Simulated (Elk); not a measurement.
# Several settings converged on FePt (P4mm, 2 atoms in the cell)

```
CELL_PARAMETERS angstrom
      2.73360     0.00000     0.00000
      0.00000     2.73360     0.00000
      0.00000     0.00000     3.72855
ATOMIC_POSITIONS crystal
  Fe 0.00000 0.00000 0.01341
  Pt 0.50000 0.50000 0.50000
```
Moments meant for the start (each program seeds them in its own way; μB, in the order of the atoms Fe Pt): 3.0 0.0.

Base method: PBE, all-electron FP-LAPW, Elk's shipped species files, default APW+lo basis run with Elk 10.2.4.

Base settings: xctype = 20; spinpol = true; rgkmax = 7; stype = 3; swidth = 0.00367493 Ha; ngridk = 4 4 3; reducebf = 0.8; rmtscf = 0.87; nempty = 12 per atom; bfcmt = [[0.0, 0.0, -0.75], [0.0, 0.0, 0.0]].

**The setting gmaxvr**

The mesh stays at the base's, so the ladder's end is converged at best in this setting alone.

Only quantities that move along the ladder and can be compared are tabulated.

```csv
gmaxvr,free energy less the last step's (meV/atom)
8 1/bohr,1.97
10 1/bohr,1.83
12 1/bohr,1.44
14 1/bohr,0.92
16 1/bohr,0.75
20 1/bohr,0.47
24 1/bohr,0.00
```

State of the free energy at the end of the ladder: still drifting one way, by 0.75 meV/atom over the last two steps, so the last step is no safe reference.

**The setting lmaxo**

The mesh stays at the base's, so the ladder's end is converged at best in this setting alone.

Only quantities that move along the ladder and can be compared are tabulated.

| lmaxo | free energy less the last step's (meV/atom) | net moment (μB/atom) |
|---|---|---|
| 3 | 8.59 | 1.677 |
| 4 | -2.07 | 1.660 |
| 5 | -18.15 | 1.643 |
| 7 | 0.41 | 1.647 |
| 8 | 0.00 | 1.648 |

Coarsest lmaxo that holds the free energy within 5 meV/atom of the last step, with all finer ones: 7; the step before is off by 18 meV/atom.

Coarsest lmaxo that holds the net moment within 0.02 μB/atom of the last step, with all finer ones: 4; the step before is off by 0.030 μB/atom.

On the base run: the starting cell has typed, rounded lattice constants, without a prior relaxation at this level. Its lattice was rescaled by up to half a per cent. One atom was moved a little off its site on purpose. The magnetic order is the one reached from the typed start; others were not searched systematically. Values depend on the basis (sphere radii, cutoffs, local orbitals), which need not be converged. Without a gap this mesh is coarse (it stands for a supercell whose shortest vector is 11 Å).
